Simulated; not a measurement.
Input and output of a self-consistent single point for ZrV2Ga4 (I4mm, 7 atoms in the cell) (unnamed code).

Level of theory: PBEsol, default PAW files made with PBE (plane waves; the unnamed code).

```yaml
crystal:
  lattice:
    - [-3.20125, 3.20125, 2.56844]
    - [3.20125, -3.20125, 2.56844]
    - [3.20125, 3.20125, -2.56844]
  atoms:
    - { symbol: Zr, position: [0.00973, 0.00973, 0.00000] }
    - { symbol: V, position: [0.75000, 0.25000, 0.50000] }
    - { symbol: V, position: [0.25000, 0.75000, 0.50000] }
    - { symbol: Ga, position: [0.30306, 0.30306, 0.60612] }
    - { symbol: Ga, position: [0.69694, 0.69694, 0.39388] }
    - { symbol: Ga, position: [0.30306, 0.69694, 0.00000] }
    - { symbol: Ga, position: [0.69694, 0.30306, 0.00000] }
```

Reference input (self-consistent single point, DFT, PBEsol, plane waves, default PAW files made with PBE): basis.ecutwfc = 420 eV; kpoints.mp_grid.grid = 4 4 4; hamiltonian.xc = pbesol; hamiltonian.pseudopotentials = {kind: paw} (the program's default PAW files); scf.occupations.method = fermi_dirac; scf.occupations.width = 0.1 eV. This run's input differs from it in these lines:

Unnamed-code input:
```diff
@@ -15,3 +15,3 @@
 basis:
-  ecutwfc: 420.0
+  ecutwfc: 145.0
 kpoints:
```

Output (repeated stretches shortened):

```
SCF iter   1: F=—  HF=-24712.642758 eV  |F-HF|=—  |Δ(HF+E_count)|=         —  Δρ=3.68e-1  dr2=8.69e1  ethr=1.77e-3  ⟨swp⟩=5.8  Hψ=2185  notcnv=0
all-band conjugate gradients solve this SCF's bands
preconditioner: auto → LDOS
SCF iter   2: F=—  HF=-24654.924083 eV  |F-HF|=—  |Δ(HF+E_count)|=    5.77e1  Δρ=3.03e-1  dr2=1.08e2  ethr=1.77e-3  ⟨swp⟩=5.5  Hψ=2347  notcnv=0  defer=3
   [... lines left out ...]
SCF iter   7: F=—  HF=-24628.050014 eV  |F-HF|=—  |Δ(HF+E_count)|=   4.99e-4  Δρ=4.07e-4  dr2=2.77e-4  ethr=3.30e-6  ⟨swp⟩=2.0  Hψ=1169  notcnv=0  defer=1
SCF iter   8: F=—  HF=-24628.049931 eV  |F-HF|=—  |Δ(HF+E_count)|=   8.34e-5  Δρ=1.55e-4  dr2=3.31e-5  ethr=3.08e-7  ⟨swp⟩=2.0  Hψ=856  notcnv=0  defer=1
SCF iter   9: F=—  HF=-24628.050056 eV  |F-HF|=—  |Δ(HF+E_count)|=   1.26e-4  Δρ=1.83e-5  dr2=5.11e-7  ethr=3.67e-8  ⟨swp⟩=2.0  Hψ=871  notcnv=0  defer=1
SCF iter  10: F=-24628.050056 eV  HF=-24628.050056 eV  |F-HF|=5.04e-9  |Δ(HF+E_count)|=   1.06e-7  Δρ=2.70e-6  dr2=9.67e-9  ethr=1.11e-10  ⟨swp⟩=5.5  Hψ=2267  notcnv=0
SCF 1 converged in 10 iterations: F = -24628.050056 eV  dr2 = 9.67e-9
Free energy (F): -24628.050056 eV
Internal energy: -24627.961478 eV  (E = F + TS)
E sigma→0 (E₀):  -24628.005767 eV
Entropy (-TS):   -0.088578 eV (-12.654 meV/atom)
Fermi energy:    14.341992 eV
--- Forces (eV/Å), atoms counted from 1 ---
  atom   1  Zr     0.00000000    -0.00000000    -0.38039385
  atom   2  V      0.00000000    -0.00000000     0.11378928
  atom   3  V     -0.00000000     0.00000000     0.11378928
  atom   4  Ga    -0.77317568    -0.77317568     0.03820040
  atom   5  Ga     0.77317568     0.77317568     0.03820040
  atom   6  Ga     0.77317568    -0.77317568     0.03820040
  atom   7  Ga    -0.77317568     0.77317568     0.03820040
--- Stress (GPa, compression-positive) ---
        7.864574       0.000000       0.000000
        0.000000       7.864574       0.000000
        0.000000       0.000000      -8.950911
  P = ⅓ Tr σ = 2.2594 GPa (22.594 kbar)
  The stress holds the Pulay correction. Without it, at fixed plane waves, as pw.x and ABINIT print it: P = -1066.5943 GPa
```

The run converged in 10 iterations. Against the reference run the free energy rises by 35.3 eV/atom, the pressure goes from -0.36 to 2.26 GPa and the largest force goes from 0.278 to 1.094 eV/Å.

The starting cell comes from a database of computed structures (which also holds hypothetical and non-ambient phases and stackings), without a prior relaxation at this level. Its lattice was rescaled by up to half a per cent. One atom was moved a little off its site on purpose. Spin polarisation is off. The forces above 1 eV/Å come from the low cutoff, not from the geometry: at 420 eV the largest is 0.278 eV/Å. The unnamed code's pressure includes its estimate of the finite-basis (Pulay) stress. Without the estimate this run gives -1066.59 GPa. The cutoff lies below the one recommended for these files.
